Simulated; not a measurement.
Starting structure for the (110) surface of germanium, Sn on one of 2 atoms of the third shell, no caps (bottom of the slab: built like the top, H on every dangling bond, free).

```xyz
16
Lattice="4.0729 0.0000 0.0000 0.0000 5.7600 0.0000 0.0000 0.0000 30.0000" Properties=species:S:1:pos:R:3 pbc="T T T"
Ge     0.0000     0.0000     9.5315
Ge     2.0365     4.3200     9.5315
Ge     2.0365     2.8800    11.5680
Ge     0.0000     1.4400    11.5680
Ge     0.0000     0.0000    13.6044
Ge     2.0365     4.3200    13.6044
Ge     2.0365     2.8800    15.6409
Ge     0.0000     1.4400    15.6409
Sn     0.0000     0.0000    17.6774
Ge     2.0365     4.3200    17.6774
Ge     2.0365     2.8800    19.7138
Ge     0.0000     1.4400    19.7138
Ge     0.0000     0.0000    21.7503
Ge     2.0365     4.3200    21.7503
H      0.0000     0.9064     8.2497
H      2.0365     3.4136     8.2497
```

These are PBE (plane waves to 420 eV, PAW) values and carry that method's errors.

Slab: 16 atoms, 13.5 Å thick at the start with caps and adatoms (thin: gaps and levels are the slab's own); k 7x5x1, smearing 0.025 eV, dipole-corrected; 2 atoms held, the rest relaxed; symmetry of the start imposed; no spin (no spin-polarised run to compare, though such a face may carry moments), no spin-orbit, no U. Held atoms (counted from 1): 7, 8.

Task: Which atoms move most when this structure relaxes, how far, and what energy is gained?

Result: the energy falls by 0.89 eV; like top atoms buckled by 0.8 Å. In PBE it lies 0.22 eV a 1x1 cell over the lowest computed structure of the same composition (Sn on one of 2 atoms under the surface, no caps). Moves over a fifth of the largest (Å, atoms counted from 1):

```json
[
 {"atom": "Ge14", "Δx": "0.00", "Δy": "-0.28", "Δz": "0.55"},
 {"atom": "Ge13", "Δx": "0.00", "Δy": "-0.49", "Δz": "-0.21"},
 {"atom": "Ge12", "Δx": "0.00", "Δy": "0.01", "Δz": "0.35"},
 {"atom": "Ge11", "Δx": "0.00", "Δy": "0.00", "Δz": "0.30"},
 {"atom": "Ge10", "Δx": "0.00", "Δy": "-0.24", "Δz": "0.15"},
 {"atom": "Sn9", "Δx": "0.00", "Δy": "-0.04", "Δz": "0.17"}
]
```

Path of the relaxation:

```tsv
step	E − E_final (eV)	largest force component (eV/Å)
1	0.890	1.618
2	0.527	0.358
3	0.410	0.451
4	0.220	0.725
5	0.057	0.338
6	0.015	0.206
8	0.001	0.054
9	0.000	0.024
```
